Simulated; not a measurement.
## CdGa2Se4: uniaxial strain ε_xx = −2.25 %

Base system: CdGa2Se4 (space group I-4, No. 82; a = 5.868 Å, c = 10.979 Å). Axes: x, y, z lie along a, b, c of the conventional cell.

Now apply this change: the cell is compressed by 2.25 % along x with no lateral relaxation; the atoms relax in the strained cell.

The values are results of plane-wave PAW DFT at the PBE level (unnamed code 420 eV), without spin-orbit coupling, not measurements. Γ-centred 8×8×8 mesh, Fermi–Dirac width 0.05 eV.

Volume per atom: 26.40 Å³ (base 27.00 Å³)
Space group: C2 (No. 5) (base I-4 (No. 82))
Shortest interatomic distance: 2.445 Å (base 2.455 Å)
Energy relative to the base (free energy F): +2.0 meV/atom
Pressure (mean of the normal stresses, compression positive): 0.74 GPa (base -0.01 GPa)
Band gap: 1.33 eV (base 1.34 eV)
Gap character: direct at Γ (base direct at Γ)
Electron mass: 0.17 mₑ along z, 0.12 mₑ across (at Γ) (base 0.17 mₑ along c, 0.13 mₑ across (at Γ))
Valence-band top at Γ (three highest levels, from the VBM): 0.00, -0.08, -0.17 eV (base 0.00, 0.00, -0.08 eV)
Valley order (the lowest conduction-band minima on the path, energy above the VBM, named in the base's zone): Γ 1.33 eV; X (0, 0, 1/2) 2.05 eV; X (1/2, 1/2, 0) 2.06 eV; M (1/2, 1/2, 1/2) 2.50 eV
Largest internal atomic displacement: 0.031 Å
Stress (xx, yy, zz, yz, xz, xy; compression positive): (1.10, 0.48, 0.64, 0.00, 0.00, 0.02) GPa

Cost of the whole job for the changed cell (relaxation, final SCF and bands): about 8 core-minutes (a rough figure).

Effective masses come from finite differences of ±0.01 Å⁻¹. Whether these cells are dynamically stable was not tested. Labels are those of the standard path for the cell's own space group.
